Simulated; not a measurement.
Lattice thermal conductivity of NaI in the rock salt structure at 300 K from the linearised phonon Boltzmann equation (three-phonon plus isotope scattering) (plane waves, PAW). Reference run: PBEsol, third-order constants from a 54-atom supercell out to 6.8 Å, harmonic mesh 6×6×6, k mesh 6×6×6, scattering mesh 13×13×13. Each functional's run uses its own relaxed lattice constant at zero pressure. Spin-orbit coupling is not included. Unless called populations, κ holds the coherence term between modes besides the Boltzmann populations.

| run | highest ν (THz) | κ (W/m/K) |
|---|---|---|
| PBEsol, reference | 5.17 | 2.4 |
| LDA | 5.42 | 4.2 |
| PBE | 4.91 | ? |
| r2SCAN | 5.17 | 2.2 |

Problem. Complete the blanks.

Solution. 
- PBE, κ (W/m/K): 1.6

The PAW data sets were generated under PBE and serve the other functionals too.

The program is an electronic-structure code.
